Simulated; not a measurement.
Data:

End structure of monolayer 1T PtS2 under +2 % biaxial strain:

```
CELL_PARAMETERS angstrom
      3.64687     0.00000     0.00000
     -1.82344     3.15828     0.00000
      0.00000     0.00000    21.50000
ATOMIC_POSITIONS crystal
  Pt 0.00000 0.00000 0.50000
  S  0.33333 0.66667 0.55529
  S  0.66667 0.33333 0.44471
```

Set-up: 3 atoms; mesh 12x12x1; 0.025 eV smearing; dipole correction on; all atoms relaxed; held to the start's symmetry, so lower structures may exist; no spin, no spin-orbit, no U.

### Question
What highest filled level below the top vacuum level does the program with PBE give?

### Answer
6.33 eV

### Question
What gap of the slab on its k-mesh does PBE give?

### Answer
1.63 eV
